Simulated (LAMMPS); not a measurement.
Crystal growth and melting at the (001) interface of NiAl (CsCl type) with its melt.

Computed with classical MD, pair style meam, file MoCoNiVFeAlCr_2nn.meam (LAMMPS).

```tsv
T (K)	speed	direction
1330	9.0 ± 0.7 m/s	the crystal grows
1520	18.2 ± 0.7 m/s	the crystal grows
1710	15.2 ± 0.7 m/s	the crystal grows
```

Measured melting point: 1911 K (chemicals 1.5.2 (Python package), Misc/Physical Constants of Inorganic Compounds.csv; one source, unchecked).

Uncertainties are statistical and leave out the potential's own error.
